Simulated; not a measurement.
Substrate model: C(111) 1x1 surface, 12 top atoms, 3 bilayers, bottom bilayer H-capped and fixed, every top atom capped by H; cell 7.5 x 8.7 Å; H removed to leave two neighbouring bare sites; about 5 Å thick over the host's atoms, 36 atoms held. Calculation: PBE-D3(BJ) (plane waves to 420 eV, PAW). k mesh 2 x 1 x 1. Some slab states were started with spin and the others were run without it. No Hubbard U. Slab thickness, cell and mesh are as stated and are not converged limits. All energies are electronic energies at 0 K, without vibrations. Each state was relaxed from one prepared geometry.

One TiCl4 a cell is brought to C(111):H with two neighbouring bare sites. Relaxed result near the molecule:

```
atom     x (Å)   y (Å)   z (Å)
------  ------  ------  ------
H(29)   -0.008   4.358   7.824
H(30)    1.262   6.540   7.823
H(45)    2.523  -0.006   7.819
H(46)    3.802   2.154   7.835
C(47)    2.519   4.355   6.582
H(61)    3.772   6.539   7.822
H(77)   -1.261   2.165   7.821
H(92)    5.042   4.348   7.823
Ti(a0)   1.365   2.877  10.616
Cl(a1)   2.507   4.273   9.329
Cl(a2)   1.809   3.418  12.693
Cl(a3)   1.998   0.781  10.294
Cl(a4)  -0.806   3.173  10.283
```

Problem. What is the adsorption energy against the free TiCl4 and the slab before, and how much of it is dispersion?

Solution. -0.77 eV (negative: bound); the D3 term gives -0.67 eV of it. Its closest contacts to the rest of the cell: Cl(a3)...H(45) 2.65 Å, Cl(a4)...H(77) 2.70 Å, Cl(a1)...C(47) 2.75 Å.
